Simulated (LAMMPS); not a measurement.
Surface tension of the liquid across the composition of CdTe (zinc blende) with a share x of Te sites Se; each row has its own temperature.

Method: classical MD, pair style sw, file CdTeZnSeHgS0.sw, run in LAMMPS.

| x | surface tension | T (K) |
|---|---|---|
| 0.25 | 0.13 ± 0.01 N/m | 1670 |
| 0.5 | 0.14 ± 0.02 N/m | 1710 |
| 0.75 | 0.15 ± 0.01 N/m | 1750 |

Caution: real alloys of this kind generally melt over a range of temperature, and an open melt loses its more volatile elements.

Uncertainties are statistical and leave out the potential's own error.
